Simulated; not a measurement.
Input and output of a self-consistent single point for CdSe (P6_3mc, 4 atoms in the cell) (unnamed code)

Level of theory: HSE06, default PAW files made with PBE (plane waves; the unnamed code).

Input as run:

Unnamed-code input:
```yaml
# CdSe
crystal:
  lattice:
    - [4.402155, 0.000000, 0.000000]
    - [-2.201077, 3.812377, 0.000000]
    - [0.000000, 0.000000, 7.181299]
  atoms:
    - { symbol: Cd, position: [0.666667, 0.333333, 0.499950] }
    - { symbol: Cd, position: [0.333333, 0.666667, 0.999950] }
    - { symbol: Se, position: [0.666667, 0.333333, 0.875910] }
    - { symbol: Se, position: [0.333333, 0.666667, 0.375910] }
basis:
  ecutwfc: 420.0 eV
kpoints:
  mp_grid: { grid: [5, 5, 2] }
hamiltonian:
  xc: hse06
  pseudopotentials: { kind: paw }
scf:
  occupations: { method: fixed }
output:
  forces: true
  eigenvalues: true
  stress: true
```

Log, with long lists cut:

```
WARN the atoms were moved onto the symmetric positions of the space group found under crystal.symmetry.tolerance 1.0e-5 (fractional …
WARN output.stress: scf.convergence.dr2_threshold = 1e-7 eV (the SCF's general default) is looser than the 4e-10 eV advised for a printed stress (1e-10 eV for …
WARN output.stress: scf.exx.energy_threshold = 1e-6 eV is looser than the 4e-8 eV advised for a stress under a hybrid functional (1e-8 eV for each atom of the …
Pseudopotentials: kind: paw
Pseudopotential: Cd, paw, valence charge 20
Pseudopotential: Se, paw, valence charge 16
davidson cushion auto → on  (no smearing: the cushion is to keep the highest requested band from converging to the state above it …
Crystal: 4 atoms, lattice volume = 120.521 Å³
Basis set: ecut = 420 eV, 2347 PW (Γ), exchange–correlation on 60×60×100 points (8 copies of the dense FFT grid, shifted against one another)
Bands: 44, of which v1, the nominal top of the filled ones, is band 36 counted from 1 (35 counted from 0)
Symmetry: 12 space group operations
Space group: P63mc (ITA 186), of the structure as read, at distance tolerance 4.9e-5 Å
k-points: 10 of 50
PAW frozen core: Cd, regenerated for the run's functional, and the local potential with it
PAW frozen core: Se, regenerated for the run's functional, and the local potential with it
Initial density: superposition of atomic densities (neutral atoms: chi_scale 0, normalization atom), corrected by the library's trained network
Initial wavefunctions: pseudopotential atomic-orbital guess
Eigensolver: davidson
Functional: x = pbe(κ = 0.804, μ = 0.2195149727645171), c = pbe(β = 0.06672455060314922), warm-up for x = pbe(κ = 0.804, μ = 0.2195149727645171) + 0.25 (exact − pbe) at short range (hse, ω = 0.20786987370883472 Å⁻¹), c = pbe(β = [...]
   [... inner SCF lines left out ...]
SCF 1 stopped early in 3 iterations: F = -27449.568553 eV  dr2 = 1.96e-5
Functional: x = pbe(κ = 0.804, μ = 0.2195149727645171) + 0.25 (exact − pbe) at short range (hse, ω = 0.20786987370883472 Å⁻¹), c = pbe(β = 0.06672455060314922); HSE06 as pw.x's `hse` composes it (authors' and Libxc's form: `xc: wpbeh`)
Exchange kernel: α = 0.2500, screened, ω = 0.2079 Å⁻¹, Wigner–Seitz truncation, v(0) = 1037.7798 eV·Å³, q-mesh 5×5×2, nearest image of the exchange supercell L = 14.36 Å, pair-density grid 20×20×32, without the augmentation charges, whose exchange [...]
SCF 2 stopped early in 7 iterations: F = -27460.241758 eV  dr2 = 1.72e-6
hybrid outer 1: dexx = +2.110e-2 eV, tail = 1.28e-4 eV
Exchange kernel: α = 0.2500, screened, ω = 0.2079 Å⁻¹, Wigner–Seitz truncation, v(0) = 1037.7798 eV·Å³, q-mesh 5×5×2, nearest image of the exchange supercell L = 14.36 Å, pair-density grid 20×20×32, without the augmentation charges, whose exchange [...]
SCF 3 converged in 5 iterations: F = -27460.242231 eV  dr2 = 2.96e-10
hybrid outer 2: dexx = +9.276e-7 eV, tail = 6.02e-8 eV, Δε = 3.41e-3 eV (about 1.15e-4 eV left of the loop's levels), ΔF = 1.12e-3 eV/Å (tail 5.46e-4)
hybrid SCF converged: 2 outer / 12 inner (+3 warm-up), last move |dexx| = 9.28e-7 eV, tail = 6.02e-8 eV
Stability not checked (fock_operator)
Free energy (F): -27460.242232 eV
Frozen-core exchange: fock
Harris-Foulkes:  -27460.242232 eV  (|F-HF|=7.28e-12)
Internal energy: -27460.242232 eV  (E = F + TS)
E sigma→0 (E₀):  -27460.242232 eV
Fermi energy:    5.961449 eV
--- Per-component energies (eV) ---
  E_band       = -2047.302950
  E_kinetic    = 1245.374346
  E_local      = -13102.140419  (includes V_loc(G=0)·N_el)
  E_nonlocal   = -1123.635321
  E_hartree    = 6217.798234
  E_xc         = -448.205277
  E_vxc        = -506.468743  (∫ρ·V_xc dr)
  E_exx        = -312.975975  (= α·E_x^exact, valence–valence)
  E_paw        = -11798.465554  (= ΣΔE_a)
  E_vpaw       = -370.079461  (= ΣTr[D̂ρ^β])
  E_aug_tail   = -0.001253  (compensation charges beyond the density's cutoff)
  E_ewald      = -8134.645043
  E_core_change = -3.345970  (= ΣΔE_core)
  E_smearing   = -0.000000  (= −TS)
  E_closure    = -0.000000  (closes the sum)
  Σ components = -27460.242232   (vs F -27460.242232, Δ=0.00e0)
--- Forces (eV/Å), atoms counted from 1 ---
  atom   1  Cd     0.00000000     0.00000000     0.00319588
  atom   2  Cd     0.00000000    -0.00000000     0.00319588
  atom   3  Se    -0.00000000     0.00000000    -0.00321328
  atom   4  Se     0.00000000    -0.00000000    -0.00321328
  max |Σ_I F_I| component: 3.48e-5 eV/Å
--- Stress (GPa, compression-positive) ---
       -1.718187       0.000000      -0.000000
        0.000000      -1.718187       0.000000
        0.000000      -0.000000      -1.833465
  P = ⅓ Tr σ = -1.7566 GPa (-17.566 kbar)
  The stress holds the Pulay correction. Without it, at fixed plane waves, as pw.x and ABINIT print it: P = -1.8509 GPa
--- Band table (eV; the first three rows and the last of 10) ---
  k-point 0: bands = ["-100.6967", "-100.6966", "-60.4253", "-60.4253", "-60.4252", "-60.4252", "-60.4250", "-60.4248", "-44.1520", "-44.1520", "-44.1519", "-44.1519", "-44.1518", "-44.1518", "-44.1487", "-44.1487", "-44.1487", "-44.1487", [...]
  k-point 1: bands = ["-100.6967", "-100.6967", "-60.4252", "-60.4252", "-60.4252", "-60.4252", "-60.4250", "-60.4250", "-44.1520", "-44.1520", "-44.1519", "-44.1519", "-44.1519", "-44.1519", "-44.1487", "-44.1487", "-44.1487", "-44.1487", [...]
  k-point 2: bands = ["-100.6967", "-100.6967", "-60.4252", "-60.4252", "-60.4252", "-60.4252", "-60.4250", "-60.4248", "-44.1520", "-44.1520", "-44.1519", "-44.1519", "-44.1518", "-44.1518", "-44.1487", "-44.1487", "-44.1487", "-44.1487", [...]
  k-point 9: bands = ["-100.6967", "-100.6967", "-60.4252", "-60.4252", "-60.4250", "-60.4250", "-60.4250", "-60.4250", "-44.1520", "-44.1520", "-44.1519", "-44.1519", "-44.1519", "-44.1519", "-44.1487", "-44.1487", "-44.1486", "-44.1486", [...]
```

The run converged, with 15 iterations in all over 3 SCF loops.

The starting cell comes from a database of computed structures (which also holds hypothetical and non-ambient phases and stackings), without a prior relaxation at this level. Its lattice was rescaled by a random factor within 2.5 % of one. The unnamed code's pressure includes its estimate of the finite-basis (Pulay) stress.

Cost on one core of a shared machine: roughly 80 s.
